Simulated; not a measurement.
# Several settings converged on a (110) slab of MgSe (cut from a parent of space group no. 216; 8 atoms in the cell)

```yaml
crystal:
  lattice:
    - [5.90817, 0.00000, 0.00000]
    - [0.00000, 4.17771, 0.00000]
    - [0.00000, 0.00000, 20.26661]
  atoms:
    - { symbol: Mg, position: [0.00000, 0.25000, 0.44847] }
    - { symbol: Mg, position: [0.50000, 0.75000, 0.34540] }
    - { symbol: Mg, position: [0.00000, 0.25000, 0.65460] }
    - { symbol: Mg, position: [0.50000, 0.75000, 0.55153] }
    - { symbol: Se, position: [0.25000, 0.25000, 0.34540] }
    - { symbol: Se, position: [0.75000, 0.75000, 0.44847] }
    - { symbol: Se, position: [0.25000, 0.25000, 0.55153] }
    - { symbol: Se, position: [0.75000, 0.75000, 0.65460] }
```

Base method: PBEsol, default PAW files made with PBE (plane waves).

Base settings: basis.ecutwfc = 420 eV; kpoints.mp_grid.grid = 3 5 1; hamiltonian.xc = pbesol; hamiltonian.pseudopotentials = {kind: paw} (the program's default PAW files); scf.occupations.method = fermi_dirac; scf.occupations.width = 0.05 eV.

The count of work is k-points × plane waves × bands × iterations; it is no time. Core times come from one kind of shared machine, to one figure; runs under 30 s give none.

**The vacuum**

The mesh stays at the base's, so the ladder's end is converged at best in this setting alone.

Only quantities that move along the ladder and can be compared are tabulated.

```csv
vacuum between outermost atoms (Å),free energy less the last step's (meV/atom),largest difference of a force vector from the last step's (eV/Å),gap on the mesh (eV),count of work / last
3.0,-117.87,1.224,2.051,0.25
4.0,-31.56,0.396,1.823,0.28
5.0,-7.65,0.093,1.832,0.35
6.0,-2.24,0.024,1.906,0.34
7.0,-0.75,0.007,1.959,0.37
8.0,-0.26,0.002,1.992,0.39
10.0,-0.03,0.000,2.019,0.45
12.0,0.00,0.000,2.024,0.50
14.0,0.00,0.000,2.025,0.56
17.0,0.00,0.000,2.025,0.64
20.0,0.00,0.000,2.025,0.72
25.0,0.00,0.000,2.025,0.86
30.0,0.00,0.000,2.025,1.0
```

Smallest vacuum between outermost atoms (Å) that holds the gap on the mesh within 0.05 eV of the last step, with all finer ones: 8.0, at 0.39 of the last step's count of work; the step before is off by 0.067 eV.

Smallest vacuum between outermost atoms (Å) that holds the forces within 0.005 eV/Å of the last step, with all finer ones: 8.0, at 0.39 of the last step's count of work; the step before is off by 0.007 eV/Å.

Smallest vacuum between outermost atoms (Å) that holds the free energy within 0.5 meV/atom of the last step, with all finer ones: 8.0, at 0.39 of the last step's count of work; the step before is off by 0.75 meV/atom.

**The plane-wave cutoff**

The mesh stays at the base's, so the ladder's end is converged at best in this setting alone.

Only quantities that move along the ladder and can be compared are tabulated.

```tsv
basis.ecutwfc	free energy less the last step's (meV/atom)	largest difference of a force vector from the last step's (eV/Å)	gap on the mesh (eV)	count of work / last
210 eV	1593.09	0.054	2.008	0.14
250 eV	298.83	0.009	2.019	0.19
295 eV	30.62	0.001	2.024	0.21
355 eV	1.20	0.001	2.025	0.28
420 eV	0.40	0.000	2.025	0.35
505 eV	0.11	0.000	2.025	0.47
630 eV	0.04	0.000	2.025	0.65
840 eV	0.00	0.000	2.025	1.0
```

Coarsest basis.ecutwfc that holds the gap on the mesh within 0.01 eV of the last step, with all finer ones: 250 eV, at 0.19 of the last step's count of work; the step before is off by 0.017 eV.

Coarsest basis.ecutwfc that holds the forces within 0.005 eV/Å of the last step, with all finer ones: 295 eV, at 0.21 of the last step's count of work; the step before is off by 0.009 eV/Å.

Coarsest basis.ecutwfc that holds the free energy within 5 meV/atom of the last step, with all finer ones: 355 eV, at 0.28 of the last step's count of work; the step before is off by 31 meV/atom.

**The depth of the relaxed slab**

On a (110) slab of MgSe (cut from a parent of space group no. 216; 4 atoms in the cell), and deeper slabs.

In this ladder: relax = atoms; relax.f_tol = 0.02 eV/Å.

Surface energy = (E_slab − N e_bulk)/2A, with e_bulk from the bulk crystal on its finest mesh (220 k-points); errors per atom of slab and bulk, whose meshes differ, grow with N.

The mesh stays at the base's, so the ladder's end is converged at best in this setting alone.

Only quantities that move along the ladder and can be compared are tabulated.

```tsv
atoms	surface energy (J/m²)	gap on the mesh (eV)	relaxation steps	core time / last (rough)
4	0.439	3.090	7	0.08
12	0.505	2.689	7	0.4
16	0.506	2.641	6	0.7
20	0.507	2.609	6	1
```

State of the gap on the mesh at the end of the ladder: still drifting one way, by 0.080 eV over the last two steps, so the last step is no safe reference.

Smallest size that holds the surface energy within 0.05 J/m² of the last step, with all finer ones: 12, at about 0.4 of the last step's time; the step before is off by 0.068 J/m².

On the base run: the starting cell comes from a database of computed structures (which also holds hypothetical and non-ambient phases and stackings), without a prior relaxation at this level. The slab is cut from that crystal, and its faces are unrelaxed. Its lattice was rescaled by up to half a per cent. Spin polarisation is off, though cut faces can carry moments; a gap of a slab can lie between surface states. In the base run, forces exceed 1 eV/Å.

Left out of this page: 1 run of the series outside the window shown, repeating another row's setting, or not comparable.

Keys are those of the program.
